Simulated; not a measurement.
Subject: the strain energy of Cu, cell A over cell B. The value is E(A) − E(B), in meV per atom.

A: Cu (fcc, Fm-3m), 1 atom in the cell, strained: lattice held at the given values; spin state with PBE: run without spin, k-point mesh 24×24×24 on the run's own vectors.
```
Cu
1.0
    2.35170     0.00000     0.00000
    1.17585     2.03663     0.00000
    1.17585     0.67888     1.92015
Cu
1
Cartesian
  0.00000   0.00000   0.00000
```

B: Cu (fcc, Fm-3m), 1 atom in the cell, strained: lattice held at the given values; spin state with PBE: run without spin, k-point mesh 22×22×22 on the run's own vectors.
```
CELL_PARAMETERS angstrom
      2.55619     0.00000     0.00000
      1.27810     2.21373     0.00000
      1.27810     0.73791     2.08712
ATOMIC_POSITIONS crystal
  Cu 0.00000 0.00000 0.00000
```

Plane-wave PAW calculations with the program, its PAW set soft_1, cutoff 420 eV, 500 eV for r2SCAN. The structures are at rest with PBE, within the held lattices; other levels are single points on them. Neutral cells; Fermi-Dirac smearing of at most 0.10 eV in the solids, energies taken to zero width. The lattices are those relaxed with PBE or held as stated, so at other levels the solids can be strained, which adds to the spread. A dispersion term (D3(BJ), or D4 for r2SCAN) was computed beside these levels and is taken off wherever the name lacks it. No zero-point or thermal terms. No phonons were computed, so the higher form may be unstable once its symmetry is let go.

**Question.** What value does PBE give?

**Answer.** 470 meV/atom for A less B, so Cu (fcc, Fm-3m) (B) lies lower.

**Question.** List the value at the remaining levels and say how far they part.

**Answer.** 
| Functional | value (meV/atom) | less PBE |
|---|---|---|
| r2SCAN | 346 | -124 |

The levels span 124 meV/atom, from r2SCAN (346) to PBE (470).
